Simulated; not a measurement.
**Point defects in Ag**

The reference is a 12-atom supercell of Ag in the fcc (Cu type) structure (space group Fm-3m, No. 225; a = 4.149 Å) at its relaxed geometry.

One neutral defect a cell, atoms relaxed at fixed cell.

Method: PBE, PAW, 420 eV (no spin-orbit coupling).

```csv
variant,largest displacement of a host atom from its site in the perfect cell,pressure
perfect supercell,–,0.0 GPa
H interstitial (started 2.07 Å from the nearest host atom),0.03 Å,…
Au on a Ag site,0.02 Å,0.0 GPa
Li interstitial (started 1.80 Å from the nearest host atom),…,8.3 GPa
Ag vacancy,0.03 Å,…
```

Q: Complete the table.

A: 
- H interstitial (started 2.07 Å from the nearest host atom), pressure: 1.2 GPa
- Li interstitial (started 1.80 Å from the nearest host atom), largest displacement of a host atom from its site in the perfect cell: 0.52 Å
- Ag vacancy, pressure: -1.9 GPa

In so small a cell the defect repeats every few ångströms: this is an ordered compound, not a dilute defect. All final runs are without spin polarisation.
